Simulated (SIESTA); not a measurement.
A self-consistent single point of Y₂C (P1, 3 atoms in the cell) with SIESTA.

Level of theory: GGA PBEsol with spin-orbit coupling, numerical atomic orbitals TZP, PseudoDojo PBEsol fully relativistic norm-conserving potentials (rewritten from UPF to PSML) (SIESTA).

```
Y2C
1.0
    1.81014     1.04508     6.11692
   -1.81014     1.04508     6.11692
    0.00000    -2.09016     6.11692
Y C
2 1
Direct
  0.77124   0.73850   0.71414
  0.27971   0.25504   0.24502
  0.94905   0.00647   0.04084
```

Reference input (self-consistent single point, DFT, GGA PBEsol, numerical atomic orbitals TZP, PseudoDojo PBEsol standard norm-conserving potentials (rewritten from UPF to PSML)): XC.functional = GGA; XC.authors = PBEsol; potentials = PseudoDojo PBEsol standard; PAO.BasisSize = TZP; PAO.EnergyShift = 0.01 Ry; MeshCutoff = 350 Ry; kgrid.MonkhorstPack = 6 6 6; OccupationFunction = MP; OccupationMPOrder = 0; ElectronicTemperature = 272 meV; MaxSCFIterations = 150; SCF.Mixer.Method = Pulay. This run's input differs from it in these lines:

```diff
@@ -1,2 +1,2 @@
-# files in the folder: Y.psml C.psml (PseudoDojo PBEsol standard)
+# files in the folder: Y.psml C.psml (PseudoDojo PBEsol fully relativistic)
 SystemName  Y2C
@@ -36,2 +36,8 @@
 ElectronicTemperature        272.0 meV
+Spin                         spin-orbit
+%block DM.InitSpin
+  1 0.00 0.00 0.00
+  2 0.00 0.00 0.00
+  3 0.00 0.00 0.00
+%endblock DM.InitSpin
```

Log, with long lists cut:

```
        iscf     Eharris(eV)        E_KS(eV)     FreeEng(eV)     dDmax    Ef(eV) dHmax(eV)
   scf:    1    -2347.765019    -2373.377117    -2373.471573  0.893353 -4.782276 15.211283
     spin moment: {S} , |S| = {    0.00000   -0.00000    0.00000 }     0.00000
   scf:    2    -2385.047800    -2382.013281    -2382.084538  0.127526 -5.001914  1.825190
     spin moment: {S} , |S| = {   -0.00000   -0.00000    0.00000 }     0.00000
   scf:    3    -2382.336160    -2382.213187    -2382.290024  0.015867 -5.048043  1.088567
     spin moment: {S} , |S| = {    0.00000    0.00000    0.00000 }     0.00000
   [... lines left out ...]
     spin moment: {S} , |S| = {    0.00000    0.00000   -0.00000 }     0.00000
   scf:    8    -2382.272272    -2382.272075    -2382.356704  0.000681 -5.136901  0.001357
     spin moment: {S} , |S| = {    0.00000   -0.00000    0.00000 }     0.00000
   scf:    9    -2382.272076    -2382.272076    -2382.356704  0.000033 -5.136848  0.001027
     spin moment: {S} , |S| = {   -0.00000   -0.00000   -0.00000 }     0.00000
   scf:   10    -2382.272066    -2382.272070    -2382.356704  0.000066 -5.136786  0.000341
     spin moment: {S} , |S| = {    0.00000    0.00000   -0.00000 }     0.00000
SCF Convergence by DM+H criterion
max |DM_out - DM_in|         :     0.0000659846
max |H_out - H_in|      (eV) :     0.0003411786
SCF cycle converged after 10 iterations

Using DM_out to compute the final energy and forces

siesta: E_KS(eV) =            -2382.2721

siesta: E_KS - E_eggbox =     -2382.2721

siesta: Atomic forces (eV/Ang):
     1   -0.095552   -0.561876   -0.167046
     2   -0.619816   -0.379783   -0.045093
     3    0.715586    0.942356    0.212278
   Tot    0.000218    0.000697    0.000139
   Max    0.942356
   Res    0.508630    sqrt( Sum f_i^2 / 3N )
   Max    0.942356    constrained

Stress tensor Voigt[x,y,z,yz,xz,xy] (kbar):       31.10       36.55       25.32        5.31      -15.21       -2.38
(Free)E + p*V (eV/cell)    -2383.6997
Target enthalpy (eV/cell)    -2382.3567

   [... lines left out ...]
siesta: FreeEng =     -2382.356704
   [... lines left out ...]
siesta:     0.019412   -0.001486   -0.009495
siesta:    -0.001486    0.022815    0.003313
siesta:    -0.009495    0.003313    0.015802

siesta: Cell volume =         69.429749 Ang**3

siesta: Pressure (static):
siesta:                Solid            Molecule  Units
siesta:          -0.00021067         -0.00006475  Ry/Bohr**3
siesta:          -0.01934287         -0.00594534  eV/Ang**3
siesta:         -30.99069908         -9.52547956  kBar
```

The run converged in 10 iterations. Against the reference run the pressure moves little (-3.04 to -3.10 GPa) and the largest force moves little (1.203 to 1.202 eV/Å).

The starting cell comes from a database of computed structures (which also holds hypothetical and non-ambient phases and stackings), without a prior relaxation at this level. Its atoms were displaced at random from the sites of space group no. 166. Values carry the incompleteness of an atom-centred basis. With a pressure of about -3 GPa the cell is away from its equilibrium volume at this level. Forces in this geometry exceed 1 eV/Å.

Cost on one core of a shared machine: roughly 4 min.
